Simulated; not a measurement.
Take MoSe$_{2}$ in the 2H-MoS2 type structure (space group P6_3/mmc, No. 194; a = 3.3054 Å, c = 13.0957 Å; layered, stacked along the Cartesian z axis) as the base.

Method: r2SCAN+rVV10/PAW, no spin-orbit coupling.

For the base:

- Band gap: 0.98 eV
- Width of the top valence band: 1.38 eV
- Shortest interatomic distance: 2.528 Å

One thing is altered: a hydrostatic pressure of 4.5 GPa.

**Question.** How does this affect the band gap?

**Answer.** The band gap drops by 0.26 eV to 0.72 eV.

**Question.** What does the calculation give for the width of the top valence band after the change?

**Answer.** The width of the top valence band increases by 0.20 eV (1.38 eV → 1.58 eV).

**Question.** Predict the new shortest interatomic distance.

**Answer.** The shortest interatomic distance shrinks by 0.0171 Å, from 2.528 Å to 2.510 Å.

Load acts through the strain it causes; cell and atoms are relaxed under it. Whether these cells are dynamically stable was not tested.
